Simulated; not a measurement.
## MgSe: energy against volume

MgSe (rock salt, Fm-3m, 20.230 Å³/atom and stress up to 0.01 GPa in the relaxed cell, cube axes along x, y and z) under an equal strain ε along all three axes. PBEsol in a plane-wave DFT program (PAW, default set), 420 eV, 10×10×10 Γ-centred mesh, Fermi-Dirac smearing 0.05 eV; ions are relaxed, or left where forces stay under 0.02 eV/Å, within the symmetry of each cell.

Here V stands for volume and E for E less E0.

```csv
volume (Å³/atom),E less E0 (meV/atom),pressure (GPa)
18.4633,?,?
19.0403,15.70,4.45
19.3332,8.69,3.23
19.6291,3.81,2.08
19.9280,0.94,1.01
20.2300,0.00,0.00
20.5349,0.90,-0.94
20.8430,3.56,-1.82
21.1540,7.89,-2.64
21.4682,13.82,-3.40
```

Fit E against V with the third-order Birch-Murnaghan form, a cubic in V^(-2/3), and predict the withheld value at V = 18.4633.

With u = V^(-2/3) - 0.135, the rows have u = 0.005244, 0.003824, 0.002425, 0.001048, -0.000310, -0.001646, -0.002964, -0.004261, -0.005540. Least squares gives E = 0.050 + 317.3·u + 507273·u² + 242181·u³. Residuals (row less fit): 0.001, -0.005, 0.004, 0.000, 0.000, -0.001, 0.000, 0.001, 0.000; standard error 0.003 (degrees of freedom: 5). Its minimum lies at u = -0.000313, so V0 = (0.134687)^(-3/2) = 20.23. There d²E/du² = 1014000 and d³E/du³ = 1453000, so B0 = (4/9) × 20.23^(-7/3) × 1014000 × 0.160218 = 64.8 GPa (the last factor turns the table's units into GPa), and B0' = 4 + (2/3) × 0.134687 × (1453000)/1014000 = 4.1. B0' rests on the cubic coefficient alone and has a standard error well below 0.1 from these residuals. At the withheld row, u = 0.008151, so E = 0.050 + 317.3 × 0.008151 + 507273 × 0.008151² + 242181 × 0.008151³ = 36.470 meV/atom. The calculation gives 36.45 meV/atom, 0.020 meV/atom below the prediction (0.1 % of the range of E in the table). The row lies outside the fitted rows, so this is an extrapolation. The scatter of the fitted rows lies at the last printed digit.

Other structures, which can take over under pressure, weren't tried. The same form fitted to the pressure column gives B0' = 4.1; series where the two differ by over 0.4 aren't shown. Rows are the converged runs of the series near zero and its far end, less any whose ions stayed unrelaxed beside relaxed ones; series whose fitted rows scatter by over a few per cent of the range, as at a crossing or softening among them, aren't shown in this form.
